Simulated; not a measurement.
**AgCl: response to strain**

The reference is AgCl in the rock salt structure (space group Fm-3m, No. 225).

```xyz
2
Lattice="0.0000 2.8057 2.8057 2.8057 0.0000 2.8057 2.8057 2.8057 0.0000" Properties=species:S:1:pos:R:3 pbc="T T T"
Ag     0.0000     0.0000     0.0000
Cl     2.8057     2.8057     2.8057
```

Cartesian axes are those of the cell as printed.

Strains are applied to the cell and any free atomic positions relax; under biaxial strain the out-of-plane vector relaxes too.

All numbers come from DFT with PBE, PAW potentials and a 420 eV plane-wave cutoff, without spin-orbit coupling.

Candidates:
(a) biaxial strain +2.00 %, plane normal [001], relaxed out of plane
(b) biaxial strain −1.00 %, plane normal [001], relaxed out of plane
(c) biaxial strain −2.00 %, plane normal [001], relaxed out of plane
(d) biaxial strain −1.50 %, plane normal [001], relaxed out of plane
(e) biaxial strain +1.50 %, plane normal [001], relaxed out of plane

Task: Order them by out-of-plane strain, highest first.

Result: (c) biaxial strain −2.00 %, plane normal [001], relaxed out of plane (+3.08 %), (d) biaxial strain −1.50 %, plane normal [001], relaxed out of plane (+2.26 %), (b) biaxial strain −1.00 %, plane normal [001], relaxed out of plane (+1.48 %), (e) biaxial strain +1.50 %, plane normal [001], relaxed out of plane (-1.97 %), (a) biaxial strain +2.00 %, plane normal [001], relaxed out of plane (-2.56 %)

No phonon test of stability was made.
